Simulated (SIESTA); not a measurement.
Worked example: self-consistent single point of LaBr₃ (P6_3/m, 8 atoms in the cell) in SIESTA.

Level of theory: GGA PBEsol, numerical atomic orbitals DZP, PseudoDojo PBEsol standard norm-conserving potentials (rewritten from UPF to PSML) (SIESTA).

```
LaBr3
1.0
    7.96480     0.00000     0.00000
   -3.98240     6.89772     0.00000
    0.00000     0.00000     4.51190
Br La
6 2
Cartesian
  1.87706   2.06090   1.12797
 -0.84626   2.65604   3.38392
  5.24148   0.59514   1.12797
  2.10534   4.83682   3.38392
  4.82866   4.24168   1.12797
 -1.25908   6.30258   3.38392
  0.00000   4.59848   1.12797
  3.98240   2.29924   3.38392
```

Reference input (self-consistent single point, DFT, GGA PBEsol, numerical atomic orbitals DZP, PseudoDojo PBEsol standard norm-conserving potentials (rewritten from UPF to PSML)): XC.functional = GGA; XC.authors = PBEsol; potentials = PseudoDojo PBEsol standard; PAO.BasisSize = DZP; PAO.EnergyShift = 0.01 Ry; MeshCutoff = 400 Ry; kgrid.MonkhorstPack = 3 3 5; OccupationFunction = FD; ElectronicTemperature = 0.1 eV; MaxSCFIterations = 150; SCF.Mixer.Method = Pulay; SCF.Mixer.Weight = 0.2. This run's input differs from it in these lines:

```diff
@@ -32,2 +32,3 @@
 PAO.EnergyShift              0.01 Ry
+PAO.SplitNorm                0.2
 MeshCutoff                   400 Ry
```

Output (repeated stretches shortened):

```
        iscf     Eharris(eV)        E_KS(eV)     FreeEng(eV)     dDmax    Ef(eV) dHmax(eV)
   scf:    1    -4496.751061    -4487.612076    -4487.612076  1.673594 -3.969390  3.594370
   scf:    2    -4488.386584    -4488.035377    -4488.035377  0.043256 -4.057409  2.202037
   scf:    3    -4488.354770    -4488.247866    -4488.247866  0.061060 -4.207015  0.346923
   scf:    4    -4488.282195    -4488.271479    -4488.271479  0.019582 -4.266692  0.169635
   scf:    5    -4488.268575    -4488.272001    -4488.272001  0.007676 -4.291532  0.119176
   scf:    6    -4488.273550    -4488.273668    -4488.273668  0.002821 -4.284188  0.039210
   scf:    7    -4488.273866    -4488.273800    -4488.273800  0.001307 -4.283343  0.002724
   scf:    8    -4488.273801    -4488.273800    -4488.273800  0.000039 -4.283639  0.001911
   scf:    9    -4488.273801    -4488.273801    -4488.273801  0.000038 -4.283674  0.000045
   scf:   10    -4488.273801    -4488.273801    -4488.273801  0.000005 -4.283668  0.000025
SCF Convergence by DM+H criterion
max |DM_out - DM_in|         :     0.0000047077
max |H_out - H_in|      (eV) :     0.0000254757
SCF cycle converged after 10 iterations

Using DM_out to compute the final energy and forces

siesta: E_KS(eV) =            -4488.2738

siesta: E_KS - E_eggbox =     -4488.2738

siesta: Atomic forces (eV/Ang):
     1   -0.003147    0.028098    0.000000
     2   -0.025903    0.011315    0.000000
     3   -0.022744   -0.016779    0.000000
     4    0.003147   -0.028098    0.000000
     5    0.025903   -0.011315    0.000000
     6    0.022744    0.016779    0.000000
     7    0.000029   -0.000023   -0.000000
     8   -0.000029    0.000023   -0.000000
   Tot   -0.000000    0.000000    0.000000
   Max    0.028098
   Res    0.014134    sqrt( Sum f_i^2 / 3N )
   Max    0.028098    constrained

   [... lines left out ...]
siesta: FreeEng =     -4488.273801
   [... lines left out ...]
siesta:     0.012297    0.000001    0.000000
siesta:     0.000001    0.012297    0.000000
siesta:    -0.000000    0.000000    0.010894

siesta: Cell volume =        247.879059 Ang**3

siesta: Pressure (static):
siesta:                Solid            Molecule  Units
siesta:          -0.00012884         -0.00012883  Ry/Bohr**3
siesta:          -0.01182920         -0.01182856  eV/Ang**3
siesta:         -18.95247007        -18.95144296  kBar
```

The run converged in 10 iterations. Against the reference run the free energy rises by 10.5 meV/atom, the pressure hardly changes (-1.88 to -1.90 GPa), the largest force moves little (0.031 to 0.028 eV/Å) and the gap on the mesh moves little (3.466 to 3.464 eV).

The starting cell comes from a database of published, mostly measured structures (it also holds non-ambient and calculated ones), without a prior relaxation at this level. Values carry the incompleteness of an atom-centred basis.

Cost on one core of a shared machine: roughly 60 s.
